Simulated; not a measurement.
HgS in the zinc blende type, held in plane at the (110) lattices named and relaxed along the normal. Left out are strains over 5 % and clearly unequal in-plane strains. Small differences between the two in-plane axes remain (on GaAs and InP, for example) and add some scatter; the strain listed is that along the shorter in-plane axis.

Values marked by level come from PBE (plane waves to 420 eV, PAW); PBE with spin-orbit coupling (plane waves to 420 eV, PAW); HSE06 (plane waves to 420 eV, PAW); HSE06 with spin-orbit coupling (plane waves to 420 eV, PAW). Geometries and values that name no level are of the first. Values not marked SOC have no spin–orbit coupling. HSE06 ran on meshes of its own (5×4×5, 4×3×4, 5×3×5); its edges and gaps are taken over the mesh and over extra points off it, mostly where PBE has its edges.

| in-plane lattice of | in-plane strain (%) | strain along the normal (%) |
|---|---|---|
| CuBr | -4.490 | 4.44 |
| AlAs | -4.380 | 4.34 |
| ZnSe | -4.320 | 4.27 |
| GaAs | -4.080 | withheld |
| CdS | -1.100 | 1.07 |
| InP | -0.5200 | 0.56 |
| MgSe | 0.06000 | -0.04 |
| CuI | 1.470 | -1.38 |
| CdSe | 3.420 | -3.04 |

### Question
Fit y = a + b x to the rows shown by least squares, with x the second column and y the third, and predict the withheld row.

### Answer
The fit gives a = 0.095 and b = -0.959, with a root-mean-square miss of 0.074 on the rows shown. At x = -4.080 it predicts 4.01; the run gives 4.08, a miss of -0.07.
